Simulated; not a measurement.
Consider S vacancy in Ga2S3 (Cc), charge state +2. The step: a nearby S atom hops onto the vacant site (strongly reconstructed ends); the atom moves 3.57 Å along (-0.16, -0.49, -0.10) of the unit cell; at the end one Ga stands off the lattice site; from a vacant S site with 3 nearest neighbours to a vacant S site with 2 nearest neighbours; the moving atom starts with neighbours Ga at 2.16, Ga at 2.26 Å and ends with Ga at 2.32, Ga at 2.36, Ga at 2.41 Å. A PBE band (plane-wave PAW, the Γ point alone, 80 host sites, 88 SCF runs with any check of the saddle's order, static, no finite-size correction) gives a forward barrier of 0.48 eV. The program found a first-order saddle point. The charge state is imposed; whether it is stable for some Fermi level was not computed. Forms of the defect that were not tried may lie lower. The start lies 0.54 eV above the lowest site run (PBE).

Single points at the band's start and saddle point can refine it. Rough cost of one point, in units of the band's mean SCF on the same machine:

```tsv
Level	Cost of one point
PBE, a 2×2×2 k-point mesh shifted by half a step	about 9
r2SCAN at 500 eV, the Γ point alone	about 3
```

Which of these move the barrier by more than 0.1 eV, and how far does each move it?

Not one does. PBE, a 2×2×2 k-point mesh shifted by half a step: +0.07 eV; r2SCAN at 500 eV, the Γ point alone: +0.05 eV. Each functional is compared with PBE at the same k-points.

The program is a code for electronic structure.
